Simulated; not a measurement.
**Formation enthalpy of MoSi2 (model structure, started from the fluorite type, Fm-3m, No. 225, 3 atoms in the cell) at several levels of theory**

No measured value is used here.

```csv
level (code),value (eV/atom)
PBE,0.343
PBEsol,0.292
PBE-D3(BJ),[?]
```

Problem. What belongs in the gaps?

Solution. 
- PBE-D3(BJ), value (eV/atom): 0.319

Each level is taken at its own relaxed cell. The program's density-functional and Hartree–Fock values are scalar-relativistic unless marked +SOC, with PAW data made under PBE.

A model structure was made by putting elements into a prototype or built by hand; it is no filed structure, need not be a known phase, and can be a saddle point held by its symmetry.
